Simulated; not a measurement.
Here is the system:

```
Mg2Si
1.0
    0.03740     3.18805     3.15230
    3.18805     0.03740     3.15230
    3.22545     3.22545     0.00000
Mg Si
2 1
Direct
  0.24896   0.24896   0.25104
  0.75104   0.75104   0.74896
  0.00000   0.00000   0.00000
```

Level of theory: PBEsol with spin-orbit coupling, rigid bands (plane waves, PAW). Condition of this run: uniaxial stress along [110] of -2 GPa (compression positive) (the target of the relaxation). Cell: cell and atoms relaxed with PBEsol, then loaded as said.

Q: Is this a good metal at this level?

A: No. No gap shows, but r2SCAN opens one on the same cell, so the missing gap may be the functional's error (that test had no spin-orbit coupling). N(E_F) = 0.046 states/eV a cell at 300 K and the Drude plasma energy along the Cartesian x axis is 0.36 eV, far under that of a simple or noble metal.
